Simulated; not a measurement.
## LaScO3 (Pnma, No. 62)

All values below come from r²SCAN (PAW).

Settings: plane-wave cutoff 560 eV, 6×4×6 k mesh (along the axes of the cell as run), Fermi–Dirac smearing 0.01 eV, scalar-relativistic PAW data made under PBE.

Cell: relaxed at this level.

For LaScO3 (Pnma, No. 62), the band gap is 4.50 eV (on the SCF k mesh).

Note: the relaxation could not lower the start's symmetry, so the cell can be a saddle point above a distorted one.

Spin–orbit coupling is not included.

Static lattice: no zero-point or thermal effects.

The program is a code for electronic structure.
